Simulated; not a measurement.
The starting structures come from a database of crystals and need not be the phases stable at ambient conditions.

Consider the following.

```yaml
crystal:
  lattice:
    - [3.38795, 0.00000, 0.00000]
    - [0.00000, 5.63274, 0.00000]
    - [0.00000, 0.00000, 6.58922]
  atoms:
    - { symbol: Zr, position: [0.75000, 0.75154, 0.10842] }
    - { symbol: Zr, position: [0.25000, 0.24846, 0.89158] }
    - { symbol: Zr, position: [0.25000, 0.74846, 0.60842] }
    - { symbol: Zr, position: [0.75000, 0.25154, 0.39158] }
    - { symbol: O, position: [0.25000, 0.97802, 0.34076] }
    - { symbol: O, position: [0.75000, 0.02198, 0.65924] }
    - { symbol: O, position: [0.75000, 0.52198, 0.84076] }
    - { symbol: O, position: [0.25000, 0.47802, 0.15924] }
    - { symbol: O, position: [0.25000, 0.86074, 0.92350] }
    - { symbol: O, position: [0.75000, 0.13926, 0.07650] }
    - { symbol: O, position: [0.75000, 0.63926, 0.42350] }
    - { symbol: O, position: [0.25000, 0.36074, 0.57650] }
```

Space group of this cell: Pnma. The cell is taken as given; by r2SCAN its mean pressure is -9.0 GPa.

Level of theory: r2SCAN (plane waves, PAW).

The current runs along the normal of the first two printed vectors; no spin-orbit coupling. Scaled by the factor s: both lengths across the current (ions clamped). Meshes 10×6×6 and 10×6 across the current in all rows.

```csv
s,mean pressure (GPa),band gap (eV)
0.98,1.6,?
1.00,-9.0,3.37
1.02,-17.6,3.28
```

Take the slope of the band gap against ln s from the two given rows, extrapolate to s = 0.98, and say what the run there gives.

Slope = (3.28 − 3.37) / ln 1.02 = -4.54 eV. The line gives 3.37 + (-4.54) × ln 0.98 = 3.46 eV. The run gives 3.45 eV, about 0.01 eV under the line, so the gap is close to linear in ln s over this range.
